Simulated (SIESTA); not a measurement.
A working SIESTA input for Cs2IrCl6 (Fm-3m, 9 atoms in the cell) (DFT, GGA PBEsol, numerical atomic orbitals DZP, PseudoDojo PBEsol standard norm-conserving potentials (rewritten from UPF to PSML)):

```
# files in the folder: Cs.psml Ir.psml Cl.psml (PseudoDojo PBEsol standard)
SystemName  Cs2IrCl6
SystemLabel cs2ircl6

NumberOfAtoms                9
NumberOfSpecies              3
%block ChemicalSpeciesLabel
  1 55 Cs
  2 77 Ir
  3 17 Cl
%endblock ChemicalSpeciesLabel
LatticeConstant              1.0 Ang
%block LatticeVectors
     0.000000000    5.148465000    5.148465000
     5.148465000    0.000000000    5.148465000
     5.148465000    5.148465000    0.000000000
%endblock LatticeVectors
AtomicCoordinatesFormat      ScaledCartesian
%block AtomicCoordinatesAndAtomicSpecies
     2.574232500    2.574232500    2.574232500  1
     7.722697500    7.722697500    7.722697500  1
     0.000000000    0.000000000    0.000000000  2
     5.148465000    5.148465000    7.957982351  3
     5.148465000    5.148465000    2.338947649  3
     7.957982351    5.148465000    5.148465000  3
     2.338947649    5.148465000    5.148465000  3
     5.148465000    7.957982351    5.148465000  3
     5.148465000    2.338947649    5.148465000  3
%endblock AtomicCoordinatesAndAtomicSpecies

XC.functional                GGA
XC.authors                   PBEsol
PAO.BasisSize                DZP
PAO.EnergyShift              0.01 Ry
MeshCutoff                   350 Ry
%block kgrid.MonkhorstPack
    4   0   0  0.0
    0   4   0  0.0
    0   0   4  0.0
%endblock kgrid.MonkhorstPack
OccupationFunction           FD
ElectronicTemperature        100.0 meV
Spin                         polarized
%block DM.InitSpin
  1 +0.00
  2 +0.00
  3 +1.00
  4 +0.00
  5 +0.00
  6 +0.00
  7 +0.00
  8 +0.00
  9 +0.00
%endblock DM.InitSpin

MaxSCFIterations             150
SCF.Mixer.Method             Broyden
SCF.Mixer.Weight             0.1
SCF.Mixer.History            8
SCF.DM.Tolerance             1.0E-05
Diag.ParallelOverK           true
WriteForces                  true
Charge.Mulliken              end
```

The run converged in 32 iterations: free energy E − TS -7072.7495 eV; Fermi level (on the code's own zero) -5.76 eV; pressure -1.33 GPa; largest force (vector length) 0.077 eV/Å; size of the cell's spin moment 0.54 μB; site moments (μB, in the program's spheres or projections) Cs 0.01, Cs 0.01, Ir 0.33, Cl 0.03, Cl 0.03, Cl 0.03, Cl 0.03, Cl 0.03, Cl 0.03. Each of these slips is then made, one at a time:

(1)
```diff
-SystemName  Cs2IrCl6
+SystemName  cs2ircl6
-AtomicCoordinatesFormat      ScaledCartesian
+AtomicCoordinatesFormat      Fractional
```

(2)
```diff
-%block kgrid.MonkhorstPack
-    4   0   0  0.0
-    0   4   0  0.0
-    0   0   4  0.0
-%endblock kgrid.MonkhorstPack
```

Problem. How does each altered input end?

Solution. 
(1) Fractional and Cartesian coordinates mixed up. The run converged in 31 iterations without an error; against the sound input the free energy rises by 15.8 eV/atom, the pressure goes from -1.33 to 137.9 GPa, the largest force goes from 0.077 to 124.1 eV/Å and the size of the net moment goes from 0.06 to 0.00 μB/atom.

(2) A single k-point for a small cell. The run converged in 30 iterations without an error; against the sound input the free energy goes up by 234 meV/atom, the pressure goes from -1.33 to 2.96 GPa, the largest force goes from 0.077 to 0.328 eV/Å and the size of the net moment rises from 0.06 to 0.08 μB/atom (0.54 to 0.71 μB in the cell).

The starting cell comes from a database of computed structures (which also holds hypothetical and non-ambient phases and stackings), without a prior relaxation at this level. With one magnetic atom in the cell only a parallel order is possible. Low-spin Ir(IV) has one unpaired electron, a spin moment of 1 μB per cell; the fractional moments here belong to runs with a broad 100 meV smearing and no spin–orbit coupling, and aren't the material's ground-state moment. Values carry the incompleteness of an atom-centred basis.

Left out of this page: 4 runs of the series outside the window shown, repeating another row's setting, or not comparable.
